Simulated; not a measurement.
Worked example: self-consistent single point of LaAlO3 (R-3c, 10 atoms in the cell) in the unnamed code

Method: HSE06, PAW files made with PBE (plane waves; the unnamed code).

This input was run:

Unnamed-code input:
```yaml
# LaAlO3
crystal:
  lattice:
    - [2.64707300, 1.52828800, 4.30827600]
    - [-2.64707300, 1.52828800, 4.30827600]
    - [0.00000000, -3.05657700, 4.30827600]
  atoms:
    - { symbol: La, position_ang: [0.00000000, -0.00000025, 3.23120700] }
    - { symbol: La, position_ang: [0.00000000, -0.00000075, 9.69362100] }
    - { symbol: Al, position_ang: [0.00000000, 0.00000000, 0.00000000] }
    - { symbol: Al, position_ang: [0.00000000, -0.00000050, 6.46241400] }
    - { symbol: O, position_ang: [1.40752813, -0.61866698, 7.53948300] }
    - { symbol: O, position_ang: [-1.40752813, 0.61866598, 5.38534500] }
    - { symbol: O, position_ang: [-0.16798325, 1.52828775, 7.53948300] }
    - { symbol: O, position_ang: [0.16798325, -1.52828875, 5.38534500] }
    - { symbol: O, position_ang: [-1.23954487, -0.90962252, 7.53948300] }
    - { symbol: O, position_ang: [1.23954487, 0.90962152, 5.38534500] }
basis:
  ecutwfc: 420.0
kpoints:
  mp_grid: { grid: [4, 4, 4] }
hamiltonian:
  xc: hse06
  pseudopotentials: { paw: { folder: ./paw }, kind: paw }
scf:
  occupations: { method: fermi_dirac, width: 0.05 }
output:
  forces: true
  eigenvalues: true
  stress: true
```

Log, with long lists cut:

```
WARN output.stress: scf.convergence.dr2_threshold = 1e-7 eV (the SCF's general default) is looser than the 1e-9 eV advised for a printed stress (1e-10 eV for …
WARN output.stress: scf.exx.energy_threshold = 1e-6 eV is looser than the 1e-7 eV advised for a stress under a hybrid functional (1e-8 eV for each atom of the …
WARN dft: RAYON_NUM_THREADS=1 ignored (pool sized by the plan → 1); use --threads N
Pseudopotentials: kind: paw
Pseudopotential: La, paw, valence charge 11
Pseudopotential: Al, paw, valence charge 3
Pseudopotential: O, paw, valence charge 6
Crystal: 10 atoms, lattice volume = 104.575 Å³
Basis set: ecut = 420 eV, 2085 PW (Γ), exchange–correlation on 72×72×72 points (8 copies of the dense FFT grid, shifted against one another)
Bands: 42, of which v1, the nominal top of the filled ones, is band 32 counted from 1 (31 counted from 0)
Symmetry: 12 space group operations
Space group: R-3c (ITA 167), of the structure as read, at distance tolerance 4.7e-5 Å
k-points: 13 of 64
PAW frozen core: La, regenerated for the run's functional, and the local potential with it
PAW frozen core: Al, regenerated for the run's functional, and the local potential with it
PAW frozen core: O, regenerated for the run's functional, and the local potential with it
Initial density: superposition of atomic densities (chi_scale 0.1, normalization cell, long waves kept (reshape's long-wave potential 0.00 eV rms))
Initial wavefunctions: pseudopotential atomic-orbital guess
Eigensolver: davidson
Functional: x = pbe(κ = 0.804, μ = 0.2195149727645171), c = pbe(β = 0.06672455060314922), warm-up for x = pbe(κ = 0.804, μ = 0.2195149727645171) + 0.25 (exact − pbe) at short range (hse, ω = 0.20786987370883472 Å⁻¹), c = pbe(β = [...]
   [... inner SCF lines left out ...]
SCF 1 stopped early in 4 iterations: F = -16997.899869 eV  dr2 = 8.35e-4
Functional: x = pbe(κ = 0.804, μ = 0.2195149727645171) + 0.25 (exact − pbe) at short range (hse, ω = 0.20786987370883472 Å⁻¹), c = pbe(β = 0.06672455060314922); HSE06 as pw.x's `hse` composes it (authors' and Libxc's form: `xc: wpbeh`)
Exchange kernel: α = 0.2500, screened, ω = 0.2079 Å⁻¹, Wigner–Seitz truncation, v(0) = 1045.3771 eV·Å³, q-mesh 4×4×4, nearest image of the exchange supercell L = 21.13 Å, pair-density grid 24×24×24, without the augmentation charges, whose exchange [...]
SCF 2 stopped early in 8 iterations: F = -17007.539325 eV  dr2 = 2.18e-6
hybrid outer 1: dexx = +4.344e-2 eV, tail = 1.88e-4 eV
Exchange kernel: α = 0.2500, screened, ω = 0.2079 Å⁻¹, Wigner–Seitz truncation, v(0) = 1045.3771 eV·Å³, q-mesh 4×4×4, nearest image of the exchange supercell L = 21.13 Å, pair-density grid 24×24×24, without the augmentation charges, whose exchange [...]
SCF 3 converged in 5 iterations: F = -17007.536933 eV  dr2 = 7.70e-10
hybrid outer 2: dexx = +3.091e-6 eV, tail = 3.14e-8 eV, Δε = 3.21e-3 eV (about 6.65e-5 eV left of the loop's levels), ΔF = 1.04e-2 eV/Å (tail 2.36e-3)
Exchange kernel: α = 0.2500, screened, ω = 0.2079 Å⁻¹, Wigner–Seitz truncation, v(0) = 1045.3771 eV·Å³, q-mesh 4×4×4, nearest image of the exchange supercell L = 21.13 Å, pair-density grid 24×24×24, without the augmentation charges, whose exchange [...]
SCF 4 converged in 2 iterations: F = -17007.536933 eV  dr2 = 1.31e-10
hybrid outer 3: dexx = +7.461e-10 eV, tail = 3.06e-10 eV, Δε = 5.67e-5 eV (about 7.92e-6 eV left of the loop's levels), ΔF = 1.29e-4 eV/Å (tail 9.30e-5)
hybrid SCF converged: 3 outer / 15 inner (+4 warm-up), last move |dexx| = 7.46e-10 eV, tail = 3.06e-10 eV
Stability not checked (fock_operator)
Free energy (F): -17007.536933 eV
Frozen-core exchange: fock
Harris-Foulkes:  -17007.536933 eV  (|F-HF|=1.82e-11)
Internal energy: -17007.536933 eV  (E = F + TS)
E sigma→0 (E₀):  -17007.536933 eV
Fermi energy:    13.594238 eV
--- Per-component energies (eV) ---
  E_band       = 76.090242
  E_kinetic    = 1471.199585
  E_local      = -1946.148313  (includes V_loc(G=0)·N_el)
  E_nonlocal   = 496.660750
  E_hartree    = 750.722675
  E_xc         = -649.646927
  E_vxc        = -733.205925  (∫ρ·V_xc dr)
  E_exx        = -172.225254  (= α·E_x^exact, valence–valence)
  E_paw        = -12744.143403  (= ΣΔE_a)
  E_vpaw       = -369.415324  (= ΣTr[D̂ρ^β])
  E_aug_tail   = 0.004704  (compensation charges beyond the density's cutoff)
  E_ewald      = -4213.373091
  E_core_change = -0.587651  (= ΣΔE_core)
  E_smearing   = -0.000000  (= −TS)
  E_closure    = -0.000008  (closes the sum)
  Σ components = -17007.536933   (vs F -17007.536933, Δ=0.00e0)
--- Forces (eV/Å), atoms counted from 1 ---
  atom   1  La    -0.00000000    -0.00000000    -0.00000000
  atom   2  La     0.00000000     0.00000000     0.00000000
  atom   3  Al    -0.00000000    -0.00000000     0.00000000
  atom   4  Al     0.00000000     0.00000000     0.00000000
  atom   5  O     -0.01561421    -0.02704461    -0.00000000
  atom   6  O      0.01561421     0.02704461     0.00000000
  atom   7  O      0.03122842     0.00000000     0.00000000
  atom   8  O     -0.03122842    -0.00000000    -0.00000000
  atom   9  O     -0.01561421     0.02704461     0.00000000
  atom  10  O      0.01561421    -0.02704461    -0.00000000
  max |Σ_I F_I| component: 6.94e-18 eV/Å
--- Stress (GPa, compression-positive) ---
        7.848161       0.000000       0.000000
        0.000000       7.848161       0.000000
        0.000000       0.000000       7.497110
  P = ⅓ Tr σ = 7.7311 GPa (77.311 kbar)
  The stress holds the Pulay correction. Without it, at fixed plane waves, as pw.x and ABINIT print it: P = 7.4672 GPa
--- Band table (eV; the first three rows and the last of 13) ---
  k-point 0: bands = ["-21.1238", "-20.7844", "-8.9624", "-7.6898", "-7.6898", "-7.5929", "-7.0006", "-7.0006", "-4.3524", "-4.1536", "-4.1536", "-3.5850", "-3.5446", "-3.5446", "2.7006", "6.1145", "6.1145", "6.1707", "8.4227", "8.4269", "8.4269", [...]
  k-point 1: bands = ["-21.0671", "-20.8270", "-9.0666", "-8.2874", "-7.6621", "-7.6215", "-7.1626", "-7.1373", "-4.0496", "-3.9712", "-3.4472", "-3.3738", "-3.3673", "-3.0854", "3.2692", "5.3371", "6.4289", "6.4825", "7.6063", "8.2190", "8.2459", [...]
  k-point 2: bands = ["-20.9400", "-20.9400", "-8.9503", "-8.9503", "-7.5885", "-7.5885", "-7.3645", "-7.3645", "-3.6680", "-3.6680", "-3.2910", "-3.2910", "-2.6873", "-2.6873", "4.2608", "4.2608", "7.2273", "7.2273", "7.4104", "7.4104", "7.6316", [...]
  k-point 12: bands = ["-20.9399", "-20.9399", "-8.8843", "-8.8843", "-7.5400", "-7.5400", "-7.5400", "-7.5400", "-3.4267", "-3.4267", "-3.4267", "-3.4267", "-2.7349", "-2.7349", "4.3244", "4.3244", "7.3995", "7.3995", "7.3995", "7.3995", "7.5871", [...]
```

The run converged, with 19 iterations in all over 4 SCF loops.

The starting cell comes from a database of computed structures (which also holds hypothetical and non-ambient phases and stackings), without a prior relaxation at this level. Its lattice was rescaled by a random factor within 2.5 % of one. With a pressure of about 8 GPa the cell is away from its equilibrium volume at this level. The unnamed code's pressure includes its estimate of the finite-basis (Pulay) stress.

Cost on one core of a shared machine: roughly 70 s.
